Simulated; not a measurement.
Worked example: self-consistent single point of a (110) slab of Cs2O2 (cut from a parent of space group no. 71; 8 atoms in the cell) in the unnamed code.

Computed with PBEsol, default PAW files made with PBE (plane waves; the unnamed code).

The change in words: vacuum of 3 angstrom (first run: 14 Å). Reference geometry:
```yaml
crystal:
  lattice:
    - [5.38908, 0.00000, 0.00000]
    - [-5.53157, 5.38719, 0.00000]
    - [0.00000, 0.00000, 20.31558]
  atoms:
    - { symbol: Cs, position: [0.49288, 0.81083, 0.41196] }
    - { symbol: Cs, position: [0.50712, 0.31795, 0.41196] }
    - { symbol: Cs, position: [0.49288, 0.49896, 0.58804] }
    - { symbol: Cs, position: [0.50712, 0.00608, 0.58804] }
    - { symbol: O, position: [0.00000, 0.32781, 0.47937] }
    - { symbol: O, position: [0.00000, 0.80097, 0.34456] }
    - { symbol: O, position: [0.00000, 0.01594, 0.65544] }
    - { symbol: O, position: [0.00000, 0.48910, 0.52063] }
```

Reference input (self-consistent single point, DFT, PBEsol, plane waves, default PAW files made with PBE): basis.ecutwfc = 420 eV; kpoints.mp_grid.grid = 5 5 1; hamiltonian.xc = pbesol; hamiltonian.pseudopotentials = {kind: paw} (the program's default PAW files); scf.occupations.method = fermi_dirac; scf.occupations.width = 0.05 eV. This run's input differs from it in these lines:

Unnamed-code input:
```diff
@@ -5,12 +5,12 @@
     - [-5.531569, 5.387192, 0.000000]
-    - [0.000000, 0.000000, 20.315583]
+    - [0.000000, 0.000000, 9.315587]
   atoms:
-    - { symbol: Cs, position: [0.492880, 0.810831, 0.411964] }
-    - { symbol: Cs, position: [0.507120, 0.317951, 0.411964] }
-    - { symbol: Cs, position: [0.492880, 0.498961, 0.588036] }
-    - { symbol: Cs, position: [0.507120, 0.006081, 0.588036] }
-    - { symbol: O, position: [1.000000, 0.327807, 0.479366] }
-    - { symbol: O, position: [1.000000, 0.800974, 0.344563] }
-    - { symbol: O, position: [1.000000, 0.015937, 0.655437] }
-    - { symbol: O, position: [1.000000, 0.489104, 0.520634] }
+    - { symbol: Cs, position: [0.492880, 0.810831, 0.308010] }
+    - { symbol: Cs, position: [0.507120, 0.317951, 0.308010] }
+    - { symbol: Cs, position: [0.492880, 0.498961, 0.691990] }
+    - { symbol: Cs, position: [0.507120, 0.006081, 0.691990] }
+    - { symbol: O, position: [1.000000, 0.327807, 0.455001] }
+    - { symbol: O, position: [1.000000, 0.800974, 0.161020] }
+    - { symbol: O, position: [1.000000, 0.015937, 0.838980] }
+    - { symbol: O, position: [1.000000, 0.489104, 0.544999] }
 basis:
```

The program printed (abridged):

```
SCF iter   1: F=—  HF=-24581.665379 eV  |F-HF|=—  |Δ(HF+E_count)|=         —  Δρ=1.56e-2  dr2=7.28e-1  ethr=1.77e-3  ⟨swp⟩=8.6  Hψ=1812  notcnv=0  defer=8
all-band conjugate gradients solve this SCF's bands
preconditioner: auto → LDOS
SCF iter   2: F=—  HF=-24581.609704 eV  |F-HF|=—  |Δ(HF+E_count)|=   5.57e-2  Δρ=1.28e-2  dr2=1.76e-1  ethr=1.21e-3  ⟨swp⟩=2.3  Hψ=461  notcnv=0  defer=19
   [... lines left out ...]
SCF iter   8: F=—  HF=-24581.589901 eV  |F-HF|=—  |Δ(HF+E_count)|=   1.21e-4  Δρ=7.59e-5  dr2=7.58e-6  ethr=1.96e-7  ⟨swp⟩=2.4  Hψ=559  notcnv=0  defer=19
SCF iter   9: F=—  HF=-24581.589891 eV  |F-HF|=—  |Δ(HF+E_count)|=   9.33e-6  Δρ=2.41e-5  dr2=1.07e-6  ethr=1.26e-8  ⟨swp⟩=2.7  Hψ=544  notcnv=0  defer=19
SCF iter  10: F=—  HF=-24581.589892 eV  |F-HF|=—  |Δ(HF+E_count)|=   3.59e-7  Δρ=6.41e-6  dr2=1.36e-7  ethr=1.79e-9  ⟨swp⟩=2.0  Hψ=557  notcnv=0  defer=19
SCF iter  11: F=-24581.589892 eV  HF=-24581.589892 eV  |F-HF|=7.60e-9  |Δ(HF+E_count)|=   4.78e-8  Δρ=1.67e-6  dr2=5.07e-9  ethr=1.67e-10  ⟨swp⟩=12.2  Hψ=1586  notcnv=0
SCF 1 converged in 11 iterations: F = -24581.589892 eV  dr2 = 5.07e-9
Free energy (F): -24581.589892 eV
Internal energy: -24581.450331 eV  (E = F + TS)
E sigma→0 (E₀):  -24581.520111 eV
Entropy (-TS):   -0.139561 eV (-17.445 meV/atom)
Fermi energy:    3.118866 eV
--- Forces (eV/Å), atoms counted from 1 ---
  atom   1  Cs     0.05763011     0.09336589    -0.66257093
  atom   2  Cs    -0.09180945    -0.06007866    -0.66257093
  atom   3  Cs     0.09180945     0.06007866     0.66257093
  atom   4  Cs    -0.05763011    -0.09336589     0.66257093
  atom   5  O     -0.85159382     0.82936672     0.74930145
  atom   6  O     -0.01892649     0.01843250     0.92797246
  atom   7  O      0.01892649    -0.01843250    -0.92797246
  atom   8  O      0.85159382    -0.82936672    -0.74930145
--- Stress (GPa, compression-positive) ---
       -1.301221       0.662957       0.602505
        0.662957      -1.266150      -0.586779
        0.602505      -0.586779      -2.428708
  P = ⅓ Tr σ = -1.6654 GPa (-16.654 kbar)
  The stress holds the Pulay correction. Without it, at fixed plane waves, as pw.x and ABINIT print it: P = -1.8647 GPa
```

The run converged in 11 iterations. Against the reference run the free energy goes down by 15.7 meV/atom and the largest force goes from 1.432 to 1.405 eV/Å. Across 3 Å of vacuum the slab interacts with its periodic images, so the lower energy doesn't mean that a lone slab is more stable.

The starting cell comes from a database of computed structures (which also holds hypothetical and non-ambient phases and stackings), without a prior relaxation at this level. The slab is cut from that crystal, and its faces are unrelaxed. The cut breaks O–O bonds of the peroxide: a single O atom per cell is left on each face, and only the pair inside the slab stays whole. Its lattice was rescaled by up to half a per cent. Spin polarisation is off, though cut faces can carry moments; the slab shows no gap. Forces in this geometry exceed 1 eV/Å.
